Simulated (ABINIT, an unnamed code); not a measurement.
An unnamed-code input for a self-consistent single point of TaAs (I4_1md, 4 atoms in the cell) (DFT, PBE, plane waves, PAW files):

Unnamed-code input:
```yaml
# TaAs
crystal:
  lattice:
    - [-1.74764200, 1.74764200, 5.95595900]
    - [1.74764200, -1.74764200, 5.95595900]
    - [1.74764200, 1.74764200, -5.95595900]
  atoms:
    - { symbol: Ta, position: [0.49997000, 0.99997000, 0.50000000] }
    - { symbol: Ta, position: [0.74997000, 0.74997000, 0.00000000] }
    - { symbol: As, position: [0.08263000, 0.58263000, 0.50000000] }
    - { symbol: As, position: [0.33263000, 0.33263000, 0.00000000] }
basis:
  ecutwfc: 420.0
kpoints:
  mp_grid:
    grid: [8, 8, 8]
hamiltonian:
  xc: pbe
  pseudopotentials:
    paw: { folder: ./paw }
    kind: paw
scf:
  occupations:
    method: fermi_dirac
    width: 0.1
output:
  forces: true
  eigenvalues: true
  stress: true
```

Question: Give the ABINIT input for the same structure, mesh, smearing and functional.

Answer: This is the input that was run; spellings and numerical settings could be chosen otherwise.

```
# TaAs, PseudoDojo nc-sr-05 PBE standard
pp_dirpath "./"
pseudos "Ta.upf, As.upf"
acell 3*1.0
rprim
        -3.3025647439    3.3025647439   11.2551313195
         3.3025647439   -3.3025647439   11.2551313195
         3.3025647439    3.3025647439  -11.2551313195
natom 4
ntypat 2
znucl 73 33
typat 1 1 2 2
xred
         0.4999700000    0.9999700000    0.5000000000
         0.7499700000    0.7499700000    0.0000000000
         0.0826300000    0.5826300000    0.5000000000
         0.3326300000    0.3326300000    0.0000000000
ecut 42
ixc 11
occopt 3
tsmear 0.1 eV
nband 36
kptopt 1
ngkpt 8 8 8
nshiftk 1
shiftk 0 0 0
nstep 80
tolvrs 1.0e-10
prtwf 0
prtden 0
```

Basis settings and potentials, where a program has them, do not carry over. This input uses DFT, PBE, plane waves, norm-conserving pseudopotentials (PseudoDojo nc-sr-05 PBE standard). Both were run: pressure -5.36 GPa in the unnamed code and -5.19 in ABINIT; largest force 0.006 eV/Å in the unnamed code and 0.005 in ABINIT. The unnamed code's pressure is the one without its finite-basis correction.

On the unnamed code: the starting cell comes from a database of computed structures (which also holds hypothetical and non-ambient phases and stackings), without a prior relaxation at this level. Its lattice was rescaled by a random factor within 2.5 % of one. Spin polarisation is off. With a pressure of about -5 GPa the cell is away from its equilibrium volume at this level.

On ABINIT: the starting cell comes from a database of computed structures (which also holds hypothetical and non-ambient phases and stackings), without a prior relaxation at this level. Its lattice was rescaled by a random factor within 2.5 % of one. Spin polarisation is off. With a pressure of about -5 GPa the cell is away from its equilibrium volume at this level.
